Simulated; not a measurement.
# As, point defects

Take a 12-atom supercell of As in the A7 type structure (space group R-3m, No. 166; a = 3.7835 Å, c = 10.1093 Å (hexagonal axes); layered) at its relaxed geometry as the base.

One neutral defect a cell, atoms relaxed at fixed cell.

The values are results of PBE-D3(BJ), PAW, 420 eV (no spin-orbit coupling), not measurements.

```csv
change,largest displacement of a host atom from its site in the perfect cell,pressure
perfect supercell,–,0.0 GPa
"H interstitial (started 2.33 Å from the nearest host atom), symmetric start",0.05 Å,0.0 GPa
H interstitial (started 2.28 Å from the nearest host atom),0.26 Å,1.1 GPa
"As interstitial (started 2.33 Å from the nearest host atom), symmetric start",0.48 Å,6.4 GPa
Ir on a As site,0.21 Å,-3.8 GPa
"As vacancy, symmetric start",0.25 Å,-3.0 GPa
```

In so small a cell the defect repeats every few ångströms: this is an ordered compound, not a dilute defect. A case with no gap was solved on a k-mesh chosen for an insulator, which is coarse for it. Defects with a symmetric start kept the site's symmetry and may sit on a saddle; the others started slightly shaken. All final runs are without spin polarisation.
